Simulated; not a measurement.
# Response to strain in Ni3Si

Consider Ni3Si in the Cu3Au type structure (space group Pm-3m, No. 221; a = 3.462 Å; not spin-polarised; relaxed with 0.1 eV smearing). Axes: x, y, z lie along the cube axes.

Strains are applied to the cell and any free atomic positions relax; under biaxial strain the out-of-plane vector relaxes too.

The values are results of Kohn–Sham DFT with the PBEsol functional, run with PAW and 420 eV plane waves, no spin-orbit coupling, not measurements.

Candidates:
(a) biaxial strain −3.80 %, plane normal [001], relaxed out of plane
(b) uniaxial strain ε_xx = +4.48 %
(c) biaxial strain −4.96 %, plane normal [001], relaxed out of plane
(d) uniaxial strain ε_zz = +1.67 %
(e) biaxial strain +0.92 %, plane normal [001], relaxed out of plane

Notes on the quantities. energy relative to the base: free energy F.

Task: Order them by energy relative to the base, lowest first.

Result: (e) biaxial strain +0.92 %, plane normal [001], relaxed out of plane (+1.9 meV/atom), (d) uniaxial strain ε_zz = +1.67 % (+3.2 meV/atom), (b) uniaxial strain ε_xx = +4.48 % (+22 meV/atom), (a) biaxial strain −3.80 %, plane normal [001], relaxed out of plane (+39 meV/atom), (c) biaxial strain −4.96 %, plane normal [001], relaxed out of plane (+71 meV/atom)

No phonon test of stability was made. Seeded moments were not kept for the base. All final runs are without spin polarisation.
